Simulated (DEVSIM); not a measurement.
Device: W/Ta2O5/SiO2/p-Si capacitor, at 300 K.

Layer 1 from the left is Ta2O5, thickness (nm) 2.20. Layer 2 from the left is SiO2, thickness (nm) 0.700. Layer 3 from the left is Si, thickness (nm) 2100, Na (cm⁻³) 7.2e16.

Metal gate on the left, work function 4.6 eV. Fixed charge at the semiconductor interface -3.6e12 cm⁻² (in units of +e); no interface traps.

Constants are typed, rounded textbook-type inputs, not results; the design itself was drawn at random and stands for no fabricated device. Values at 300 K.

Ta2O5: gap (eV) 4.4, affinity (eV) 3.3, permittivity 24. SiO2: gap (eV) 9, affinity (eV) 0.9, permittivity 3.9. Si: gap (eV) 1.124, affinity (eV) 4.05, permittivity 11.7, Nc (cm⁻³) 2.86e19, Nv (cm⁻³) 3.1e19.

DEVSIM, 1D Poisson equation in equilibrium, Boltzmann statistics, complete ionisation; no quantum confinement or tunnelling. Metal contacts follow the ideal Schottky-Mott rule: no Fermi-level pinning, no interface dipoles.

**Question.** What does the simulation give for the flat-band voltage, the threshold voltage (band bending 2φF)?

**Answer.** flat-band voltage -0.24 V; threshold voltage (band bending 2φF) 0.62 V.
